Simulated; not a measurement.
A structure of Y-slab on SnS2 (a run towards one local minimum of the spacing) (SnS2 octahedral (1T); with S of the lower layer towards Y of the upper; layers strained to one cell) off equilibrium:

```xyz
7
Lattice="3.6643 0.0000 0.0000 -1.8321 3.1734 0.0000 0.0000 0.0000 32.2900" Properties=species:S:1:pos:R:3 pbc="T T T"
S      1.8321     1.0578     9.0000
Sn     0.0000     0.0000    10.4800
S      0.0000     2.1156    11.9600
Y      1.8321     1.0578    14.8600
Y      0.0000     0.0000    17.6700
Y      1.8321     1.0578    20.4800
Y      0.0000     0.0000    23.2900
```

Method: PBE (plane waves to 420 eV, PAW). No spin–orbit coupling. Its k-point mesh 15×15×1, Fermi–Dirac width 0.05 eV. A dipole correction is on.

**Question.** What forces act on the atoms (eV/Å, in the order given)?

**Answer.** 
```tsv
atom	Fx	Fy	Fz
S1	0.000	0.000	-0.014
Sn2	0.000	0.000	-1.118
S3	0.000	0.000	1.985
Y4	0.000	0.000	-0.714
Y5	0.000	0.000	-0.290
Y6	0.000	0.000	0.239
Y7	0.000	0.000	-0.087
```
